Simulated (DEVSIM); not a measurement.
Device: Ru/Ta2O5/p-InP capacitor, at 250 K.

| layer (left to right) | material | thickness (nm) | Na (cm⁻³) |
|---|---|---|---|
| 1 | Ta2O5 | 18.0 | - |
| 2 | InP | 8500 | 5.4e15 |

Metal gate on the left, work function 4.7 eV. Fixed charge at the semiconductor interface 2.8e10 cm⁻² (in units of +e); no interface traps.

This is a model device: material constants are rounded textbook-type values typed into the input, and sizes, dopings and lifetimes were drawn at random. Values at 300 K; Nc and Nv go as T^1.5, mobilities as T to minus their exponent, the gap by Varshni's rule with the affinity fixed.

```
parameter         Ta2O5       InP
----------------  -----  --------
gap (eV)            4.4     1.344
affinity (eV)       3.3      4.38
permittivity         24      12.5
Nc (cm⁻³)             -    5.7e17
Nv (cm⁻³)             -    1.1e19
Varshni α (eV/K)      -  0.000363
Varshni β (K)         -       162
```

Simulated with DEVSIM: 1D Poisson equation in equilibrium, Boltzmann statistics, complete ionisation; no quantum confinement or tunnelling. Metal contacts follow the ideal Schottky-Mott rule: no Fermi-level pinning, no interface dipoles.

Tabulate band edges, carrier densities and field at -0.2 V on the gate.

Energies count from the Fermi level of the right contact; mesh points crowd at the junctions.

| x (μm) | Ec (eV) | Ev (eV) | n (cm⁻³) | p (cm⁻³) | field (V/cm) |
|---|---|---|---|---|---|
| 0.000 | 1.600 | -2.800 | < 1e2 | < 1e2 | 14000 |
| 0.001626 | 1.602 | -2.798 | < 1e2 | < 1e2 | 14000 |
| 0.005226 | 1.607 | -2.792 | < 1e2 | < 1e2 | 14000 |
| 0.01208 | 1.617 | -2.783 | < 1e2 | < 1e2 | 14000 |
| 0.01682 | 1.624 | -2.776 | < 1e2 | < 1e2 | 14000 |
| 0.01821 | 0.546 | -0.813 | 4200000 | 340 | 31000 |
| 0.02027 | 0.553 | -0.807 | 3100000 | 460 | 31000 |
| 0.02887 | 0.579 | -0.780 | 900000 | 1600 | 31000 |
| 0.04687 | 0.633 | -0.726 | 74000 | 19000 | 29000 |
| 0.09184 | 0.757 | -0.603 | 240 | 5900000 | 26000 |
| 0.2041 | 0.996 | -0.363 | < 1e2 | 4.0e11 | 17000 |
| 0.6731 | 1.201 | -0.158 | < 1e2 | 5.4e15 | 23 |
| 1.655 | 1.201 | -0.158 | < 1e2 | 5.4e15 | ≈ 0 |
| 4.109 | 1.201 | -0.158 | < 1e2 | 5.4e15 | ≈ 0 |
| 7.176 | 1.201 | -0.158 | < 1e2 | 5.4e15 | ≈ 0 |
| 7.999 | 1.201 | -0.158 | < 1e2 | 5.4e15 | ≈ 0 |
| 8.311 | 1.201 | -0.158 | < 1e2 | 5.4e15 | ≈ 0 |
| 8.436 | 1.201 | -0.158 | < 1e2 | 5.4e15 | ≈ 0 |
| 8.495 | 1.201 | -0.158 | < 1e2 | 5.4e15 | ≈ 0 |
| 8.509 | 1.201 | -0.158 | < 1e2 | 5.4e15 | ≈ 0 |
| 8.515 | 1.201 | -0.158 | < 1e2 | 5.4e15 | ≈ 0 |
| 8.518 | 1.201 | -0.158 | < 1e2 | 5.4e15 | ≈ 0 |
